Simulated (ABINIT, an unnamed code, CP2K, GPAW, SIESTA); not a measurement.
One structure in several programs: BaF2 (Fm-3m, 3 atoms in the cell)

Band-structure calculation.

```
BaF2
1.0
    0.00000     3.10000     3.10000
    3.10000     0.00000     3.10000
    3.10000     3.10000     0.00000
Ba F
1 2
Direct
  0.00000   0.00000   0.00000
  0.25000   0.25000   0.25000
  0.75000   0.75000   0.75000
```

Shared settings, as the unnamed code writes them: kpoints.mp_grid.grid = 6 6 6; scf.occupations.method = fermi_dirac; scf.occupations.width = 0.01 eV. Potentials and cutoffs stand in the table.

```json
[
 {"code": "GPAW", "model": "PBE, GPAW PAW datasets PBE (gpaw-data 1.0.1)", "gap along the path (eV)": "6.79", "smallest direct gap (eV)": "6.87", "cutoff": "950 eV"},
 {"code": "CP2K", "model": "PBE, GPW, DZVP-MOLOPT-SR-GTH basis, GTH-PBE potentials (GTH_POTENTIALS)", "gap along the path (eV)": "6.95", "smallest direct gap (eV)": "7.02", "cutoff": "grid 550 Ry"},
 {"code": "unnamed code", "model": "PBE, default PAW files", "gap along the path (eV)": "6.83", "smallest direct gap (eV)": "6.93", "cutoff": "default"},
 {"code": "SIESTA", "model": "GGA PBE, numerical atomic orbitals TZP, PseudoDojo PBE standard norm-conserving potentials (rewritten from UPF to PSML)", "gap along the path (eV)": "6.23", "smallest direct gap (eV)": "6.28", "cutoff": "grid 300 Ry"},
 {"code": "ABINIT", "model": "PBE, PAW (JTH v2.0 PBE PAW)", "gap along the path (eV)": "6.77", "smallest direct gap (eV)": "6.85", "cutoff": "48 Ry"}
]
```

The spread over the programs that give each value: gap along the path within 0.72 eV; smallest direct gap within 0.74 eV.

CP2K and SIESTA use small atom-centred bases, whose incompleteness enters pressures, forces and empty levels differently from a plane-wave cutoff.

In the gap along the path, CP2K and SIESTA stand apart from the plane-wave programs.

The starting cell has typed, rounded lattice constants, without a prior relaxation at this level.

Left out of this page: Quantum ESPRESSO and FLEUR (not drawn, or without a comparable value); Elk (unsound by tests on forces, stress, charge or solver warnings).

Keys are those of the unnamed code.
